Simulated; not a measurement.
Start of a relaxation of (SrHfO3)4/(LaScO3)4 cubic perovskite (001) superlattice on SrHfO3 (SrHfO3 and LaScO3 held in this type, which need not be the stable form; untilted, as the cell's symmetry holds it, where a distortion can lie lower):

```xyz
40
Lattice="4.1504 0.0000 0.0000 0.0000 4.1504 0.0000 0.0000 0.0000 32.7940" Properties=species:S:1:pos:R:3 pbc="T T T"
Sr     0.0000     0.0000     0.0000
O      2.0752     2.0752     0.0000
Hf     2.0752     2.0752     2.0752
O      2.0752     0.0000     2.0752
O      0.0000     2.0752     2.0752
Sr     0.0000     0.0000     4.1504
O      2.0752     2.0752     4.1504
Hf     2.0752     2.0752     6.2256
O      2.0752     0.0000     6.2256
O      0.0000     2.0752     6.2256
Sr     0.0000     0.0000     8.3008
O      2.0752     2.0752     8.3008
Hf     2.0752     2.0752    10.3759
O      2.0752     0.0000    10.3759
O      0.0000     2.0752    10.3759
Sr     0.0000     0.0000    12.4511
O      2.0752     2.0752    12.4511
Hf     2.0752     2.0752    14.5263
O      2.0752     0.0000    14.5263
O      0.0000     2.0752    14.5263
La     0.0000     0.0000    16.5759
O      2.0752     2.0752    16.5759
Sc     2.0752     2.0752    18.6000
O      2.0752     0.0000    18.6000
O      0.0000     2.0752    18.6000
La     0.0000     0.0000    20.6241
O      2.0752     2.0752    20.6241
Sc     2.0752     2.0752    22.6481
O      2.0752     0.0000    22.6481
O      0.0000     2.0752    22.6481
La     0.0000     0.0000    24.6722
O      2.0752     2.0752    24.6722
Sc     2.0752     2.0752    26.6962
O      2.0752     0.0000    26.6962
O      0.0000     2.0752    26.6962
La     0.0000     0.0000    28.7203
O      2.0752     2.0752    28.7203
Sc     2.0752     2.0752    30.7444
O      2.0752     0.0000    30.7444
O      0.0000     2.0752    30.7444
```

The numbers are results of PBE (plane waves to 420 eV, PAW), not measurements. Scalar-relativistic, without spin–orbit coupling. Its k-point mesh 9×9×1, Fermi–Dirac width 0.05 eV.

Held fixed: cell quantities a, b, angles; free forces relaxed under 0.02 eV/Å.

Problem. What does it relax into, and how much energy is released?

Solution. The energy falls by 2.661 eV, and the end has space group P4mm, which the start had and the run cannot lower.

```xyz
40
Lattice="4.1504 0.0000 0.0000 0.0000 4.1504 0.0000 0.0000 0.0000 33.6441" Properties=species:S:1:pos:R:3 pbc="T T T"
Sr     0.0000     0.0000     0.4272
O      2.0752     2.0752     0.1082
Hf     2.0752     2.0752     2.2623
O      2.0752     0.0000     2.1300
O      0.0000     2.0752     2.1300
Sr     0.0000     0.0000     4.5477
O      2.0752     2.0752     4.2938
Hf     2.0752     2.0752     6.4517
O      2.0752     0.0000     6.3024
O      0.0000     2.0752     6.3024
Sr     0.0000     0.0000     8.7199
O      2.0752     2.0752     8.4756
Hf     2.0752     2.0752    10.6339
O      2.0752     0.0000    10.4826
O      0.0000     2.0752    10.4826
Sr     0.0000     0.0000    12.9040
O      2.0752     2.0752    12.6570
Hf     2.0752     2.0752    14.8215
O      2.0752     0.0000    14.6752
O      0.0000     2.0752    14.6752
La     0.0000     0.0000    17.2916
O      2.0752     2.0752    16.8266
Sc     2.0752     2.0752    19.0458
O      2.0752     0.0000    18.7021
O      0.0000     2.0752    18.7021
La     0.0000     0.0000    21.5642
O      2.0752     2.0752    21.0370
Sc     2.0752     2.0752    23.2754
O      2.0752     0.0000    22.9539
O      0.0000     2.0752    22.9539
La     0.0000     0.0000    25.8008
O      2.0752     2.0752    25.2703
Sc     2.0752     2.0752    27.5106
O      2.0752     0.0000    27.1898
O      0.0000     2.0752    27.1898
La     0.0000     0.0000    30.0293
O      2.0752     2.0752    29.5047
Sc     2.0752     2.0752    31.7429
O      2.0752     0.0000    31.4178
O      0.0000     2.0752    31.4178
```
